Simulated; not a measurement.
Start of a relaxation of a free zigzag chain of Ca atoms:

```yaml
crystal:
  lattice:
    - [13.50000, 0.00000, 0.00000]
    - [0.00000, 11.00000, 0.00000]
    - [0.00000, 0.00000, 6.63000]
  atoms:
    - { symbol: Ca, position: [0.42056, 0.50000, 0.00000] }
    - { symbol: Ca, position: [0.57944, 0.50000, 0.50000] }
```

Level of theory: PBE (plane waves to 420 eV, PAW). Mesh 1×1×46. No spin polarisation, so a magnetic state wasn't tested. It repeats along c; a and b span vacuum. A hypothetical model. Fermi–Dirac width 0.02 eV. Atoms and the period are free.

Problem. What does it relax into, and how much energy is released?

Solution. The free energy falls by 0.806 eV a period.

```yaml
crystal:
  lattice:
    - [13.50000, 0.00000, 0.00000]
    - [0.00000, 11.00000, 0.00000]
    - [0.00000, 0.00000, 3.87880]
  atoms:
    - { symbol: Ca, position: [0.38202, 0.50000, 0.00000] }
    - { symbol: Ca, position: [0.61798, 0.50000, 0.50000] }
```
